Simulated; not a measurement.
Output of an unnamed-code run (abridged):

```
WARN dft: RAYON_NUM_THREADS=1 ignored (pool sized by the plan → 1); use --threads N
Pseudopotentials: kind: paw
Pseudopotential: Cs, paw, valence charge 9
Pseudopotential: Pb, paw, valence charge 14
Pseudopotential: I, paw, valence charge 17
Crystal: 20 atoms, lattice volume = 985.499 Å³
Basis set: ecut = 420 eV, 19285 PW (Γ), exchange–correlation on 150×72×250 points (8 copies of the dense FFT grid, shifted against one another)
Bands: 178, of which v1, the nominal top of the filled ones, is band 148 counted from 1 (147 counted from 0)
Symmetry: 8 space group operations
Space group: Pnma (ITA 62), of the structure as read, at distance tolerance 1.0e-4 Å
k-points: 4 of 6
Initial density: superposition of atomic densities (chi_scale 0.1, normalization cell, long waves kept (reshape's long-wave potential 0.15 eV rms))
Initial wavefunctions: pseudopotential atomic-orbital guess
Eigensolver: davidson
Functional: x = pbe(κ = 0.804, μ = 0.2195149727645171), c = pbe(β = 0.06672455060314922)
SCF iter   1: F=—  HF=-160504.451626 eV  |F-HF|=—  |Δ(HF+E_count)|=         —  Δρ=2.14e-2  dr2=2.39e1  ethr=3.10e-3  ⟨swp⟩=10.8  Hψ=3552  notcnv=0  defer=1
all-band conjugate gradients solve this SCF's bands
preconditioner: auto → Resta (q_TF=auto, 2.233 Å⁻¹)
SCF iter   2: F=—  HF=-160497.712806 eV  |F-HF|=—  |Δ(HF+E_count)|=    6.74e0  Δρ=1.01e-2  dr2=3.89e0  ethr=3.10e-3  ⟨swp⟩=3.5  Hψ=1065  notcnv=0  defer=99
SCF iter   3: F=—  HF=-160496.206993 eV  |F-HF|=—  |Δ(HF+E_count)|=    1.51e0  Δρ=3.37e-3  dr2=3.76e-1  ethr=1.31e-3  ⟨swp⟩=3.0  Hψ=1066  notcnv=0  defer=101
SCF iter   4: F=—  HF=-160496.091414 eV  |F-HF|=—  |Δ(HF+E_count)|=   1.16e-1  Δρ=1.24e-3  dr2=2.99e-2  ethr=1.27e-4  ⟨swp⟩=3.5  Hψ=1010  notcnv=0  defer=101
SCF iter   5: F=—  HF=-160496.094838 eV  |F-HF|=—  |Δ(HF+E_count)|=   3.42e-3  Δρ=4.30e-4  dr2=3.31e-3  ethr=1.01e-5  ⟨swp⟩=2.0  Hψ=1252  notcnv=0  defer=101
SCF iter   6: F=—  HF=-160496.094799 eV  |F-HF|=—  |Δ(HF+E_count)|=   3.86e-5  Δρ=1.37e-4  dr2=3.13e-4  ethr=1.12e-6  ⟨swp⟩=2.0  Hψ=1203  notcnv=0  defer=101
SCF iter   7: F=—  HF=-160496.095138 eV  |F-HF|=—  |Δ(HF+E_count)|=   3.39e-4  Δρ=3.70e-5  dr2=2.73e-5  ethr=1.06e-7  ⟨swp⟩=2.0  Hψ=1123  notcnv=0  defer=101
SCF iter   8: F=—  HF=-160496.094786 eV  |F-HF|=—  |Δ(HF+E_count)|=   3.53e-4  Δρ=1.28e-5  dr2=3.13e-6  ethr=9.23e-9  ⟨swp⟩=2.0  Hψ=1123  notcnv=0  defer=101
SCF iter   9: F=—  HF=-160496.094792 eV  |F-HF|=—  |Δ(HF+E_count)|=   6.28e-6  Δρ=3.74e-6  dr2=2.28e-7  ethr=1.06e-9  ⟨swp⟩=2.0  Hψ=867  notcnv=0  defer=101
SCF iter  10: F=-160496.094793 eV  HF=-160496.094793 eV  |F-HF|=1.50e-8  |Δ(HF+E_count)|=   5.00e-7  Δρ=1.09e-6  dr2=1.65e-8  ethr=3.38e-11  ⟨swp⟩=20.0  Hψ=5229  notcnv=0
SCF 1 converged in 10 iterations: F = -160496.094793 eV  dr2 = 1.65e-8
SCF converged after 10 iterations
Free energy (F): -160496.094793 eV
Harris-Foulkes:  -160496.094793 eV  (|F-HF|=1.50e-8)
Internal energy: -160496.094793 eV  (E = F + TS)
E sigma→0 (E₀):  -160496.094793 eV
Fermi energy:    4.795385 eV
--- Per-component energies (eV) ---
  E_band       = -5521.627986
  E_kinetic    = 3639.170032
  E_local      = -36760.537517  (includes V_loc(G=0)·N_el)
  E_nonlocal   = 2695.256234
  E_hartree    = 16184.549902
  E_xc         = -2836.067649
  E_vxc        = -2432.381225  (∫ρ·V_xc dr)
  E_paw        = -119207.720352  (= ΣΔE_a)
  E_vpaw       = -5032.206043  (= ΣTr[D̂ρ^β])
  E_aug_tail   = -0.029956  (compensation charges beyond the density's cutoff)
  E_ewald      = -24210.715486
  E_smearing   = -0.000000  (= −TS)
  E_closure    = 0.000000  (closes the sum)
  Σ components = -160496.094793   (vs F -160496.094793, Δ=0.00e0)
--- Forces (eV/Å), atoms counted from 1 ---
  atom   1  Cs    -0.01477611     0.00000000     0.01064431
  atom   2  Cs     0.01477611     0.00000000    -0.01064431
  atom   3  Cs     0.01477611    -0.00000000     0.01064431
  atom   4  Cs    -0.01477611    -0.00000000    -0.01064431
  atom   5  Pb     0.03187622    -0.00000000    -0.04107288
  atom   6  Pb    -0.03187622     0.00000000     0.04107288
  atom   7  Pb    -0.03187622     0.00000000    -0.04107288
  atom   8  Pb     0.03187622    -0.00000000     0.04107288
  atom   9  I     -0.11892571     0.00000000    -0.07531797
  atom  10  I      0.11892571     0.00000000     0.07531797
  atom  11  I      0.11892571     0.00000000    -0.07531797
  atom  12  I     -0.11892571     0.00000000     0.07531797
  atom  13  I     -0.11036436     0.00000000    -0.16110279
  atom  14  I      0.11036436     0.00000000     0.16110279
  atom  15  I      0.11036436     0.00000000    -0.16110279
  atom  16  I     -0.11036436     0.00000000     0.16110279
  atom  17  I     -0.06194902    -0.00000000     0.12356325
  atom  18  I      0.06194902     0.00000000    -0.12356325
  atom  19  I      0.06194902    -0.00000000     0.12356325
  atom  20  I     -0.06194902     0.00000000    -0.12356325
  max |Σ_I F_I| component: 2.78e-17 eV/Å
--- Stress (GPa, compression-positive) ---
       -0.455543       0.000000       0.000000
        0.000000      -0.479096       0.000000
        0.000000       0.000000      -0.529464
  P = ⅓ Tr σ = -0.4880 GPa (-4.880 kbar)
  The stress holds the Pulay correction. Without it, at fixed plane waves, as pw.x and ABINIT print it: P = -0.4971 GPa
--- Band table (eV) ---
  k-point 0: bands = ["-39.9666", "-39.9666", "-39.9666", "-39.9666", "-39.9664", "-39.9664", "-39.9664", "-39.9664", "-39.9561", "-39.9561", "-39.9561", "-39.9561", "-39.9529", "-39.9529", "-39.9529", "-39.9529", "-39.9513", "-39.9513", "-39.9513", [...]
  k-point 1: bands = ["-39.9666", "-39.9666", "-39.9666", "-39.9666", "-39.9663", "-39.9663", "-39.9663", "-39.9663", "-39.9561", "-39.9561", "-39.9561", "-39.9561", "-39.9529", "-39.9529", "-39.9529", "-39.9529", "-39.9513", "-39.9513", "-39.9513", [...]
  k-point 2: bands = ["-39.9666", "-39.9666", "-39.9666", "-39.9666", "-39.9664", "-39.9664", "-39.9664", "-39.9664", "-39.9561", "-39.9561", "-39.9561", "-39.9561", "-39.9529", "-39.9529", "-39.9529", "-39.9529", "-39.9513", "-39.9513", "-39.9513", [...]
  k-point 3: bands = ["-39.9666", "-39.9666", "-39.9666", "-39.9666", "-39.9663", "-39.9663", "-39.9663", "-39.9663", "-39.9561", "-39.9561", "-39.9561", "-39.9561", "-39.9529", "-39.9529", "-39.9529", "-39.9529", "-39.9513", "-39.9513", "-39.9513", [...]
```

The structure:

```
CELL_PARAMETERS angstrom
     10.85494     0.00000     0.00000
      0.00000     4.94020     0.00000
      0.00000     0.00000    18.37740
ATOMIC_POSITIONS crystal
  Cs 0.08128 0.75000 0.67212
  Cs 0.91872 0.25000 0.32788
  Cs 0.41872 0.25000 0.17212
  Cs 0.58128 0.75000 0.82788
  Pb 0.16185 0.25000 0.93922
  Pb 0.83815 0.75000 0.06078
  Pb 0.33815 0.75000 0.43922
  Pb 0.66185 0.25000 0.56078
  I  0.33721 0.75000 0.00204
  I  0.66279 0.25000 0.99796
  I  0.16279 0.25000 0.50204
  I  0.83721 0.75000 0.49796
  I  0.02927 0.25000 0.11231
  I  0.97073 0.75000 0.88769
  I  0.47073 0.75000 0.61231
  I  0.52927 0.25000 0.38769
  I  0.29632 0.25000 0.78731
  I  0.70368 0.75000 0.21269
  I  0.20368 0.75000 0.28731
  I  0.79632 0.25000 0.71269
```

**Question.** Reconstruct the input of this run.

**Answer.** Other spellings and defaults could give the same log, and not every line can be read from it. The input that was run (DFT, PBE, plane waves, PAW files):

Unnamed-code input:
```yaml
# CsPbI3
crystal:
  lattice:
    - [10.85493900, 0.00000000, 0.00000000]
    - [0.00000000, 4.94020500, 0.00000000]
    - [0.00000000, 0.00000000, 18.37739900]
  atoms:
    - { symbol: Cs, position: [0.08128000, 0.75000000, 0.67212000] }
    - { symbol: Cs, position: [0.91872000, 0.25000000, 0.32788000] }
    - { symbol: Cs, position: [0.41872000, 0.25000000, 0.17212000] }
    - { symbol: Cs, position: [0.58128000, 0.75000000, 0.82788000] }
    - { symbol: Pb, position: [0.16185000, 0.25000000, 0.93922000] }
    - { symbol: Pb, position: [0.83815000, 0.75000000, 0.06078000] }
    - { symbol: Pb, position: [0.33815000, 0.75000000, 0.43922000] }
    - { symbol: Pb, position: [0.66185000, 0.25000000, 0.56078000] }
    - { symbol: I, position: [0.33721000, 0.75000000, 0.00204000] }
    - { symbol: I, position: [0.66279000, 0.25000000, 0.99796000] }
    - { symbol: I, position: [0.16279000, 0.25000000, 0.50204000] }
    - { symbol: I, position: [0.83721000, 0.75000000, 0.49796000] }
    - { symbol: I, position: [0.02927000, 0.25000000, 0.11231000] }
    - { symbol: I, position: [0.97073000, 0.75000000, 0.88769000] }
    - { symbol: I, position: [0.47073000, 0.75000000, 0.61231000] }
    - { symbol: I, position: [0.52927000, 0.25000000, 0.38769000] }
    - { symbol: I, position: [0.29632000, 0.25000000, 0.78731000] }
    - { symbol: I, position: [0.70368000, 0.75000000, 0.21269000] }
    - { symbol: I, position: [0.20368000, 0.75000000, 0.28731000] }
    - { symbol: I, position: [0.79632000, 0.25000000, 0.71269000] }
basis:
  ecutwfc: 420.0 eV
kpoints:
  mp_grid: { grid: [2, 3, 1] }
hamiltonian:
  xc: pbe
  pseudopotentials: { paw: { folder: ./paw }, kind: paw }
scf:
  occupations: { method: gaussian, width: 0.05 eV }
output:
  forces: true
  eigenvalues: true
  stress: true
```

The starting cell comes from a database of computed structures (which also holds hypothetical and non-ambient phases and stackings), without a prior relaxation at this level. Its lattice was rescaled by a random factor within 2.5 % of one. Spin-orbit coupling is off. The unnamed code's pressure includes its estimate of the finite-basis (Pulay) stress.

The unnamed code is a first-principles code.
